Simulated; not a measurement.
## GaAs (P6_3mc): band-edge transport data

```
CELL_PARAMETERS angstrom
      3.98831     0.00000     0.00000
     -1.99415     3.45397     0.00000
      0.00000     0.00000     6.57413
ATOMIC_POSITIONS crystal
  Ga 0.33333 0.66667 0.00002
  Ga 0.66667 0.33333 0.50002
  As 0.33333 0.66667 0.37398
  As 0.66667 0.33333 0.87398
```

Method: PBEsol, rigid bands (plane waves, PAW, scalar-relativistic). Cell: cell and atoms relaxed with PBEsol.

The band gap comes out as 0.43 eV. The electron conductivity mass (300 K, dilute) comes out as 0.037 mₑ. The effective density of states N_c (300 K) is 1.5e17 cm⁻³ and the density-of-states mass, electrons is 0.033 mₑ. The Seebeck coefficient, n-type 1e19 cm⁻³, 300 K is -77 μV/K and the best n-type power factor at 300 K for τ = 10 fs (best axis; densities from 1e16 to 1e21 cm⁻³ tried, whether or not they can be reached) is 26 μW/(cm·K²) at 3e20 cm⁻³.

Rigid bands; masses and Seebeck coefficients take one relaxation time τ for all states and one kind of carrier; polarons and phonon drag are left out. Spin-orbit coupling is left out.

GaAs (P6_3mc) is not the form stable at room temperature and pressure; it is a metastable, high-pressure, high- or low-temperature or hypothetical form.
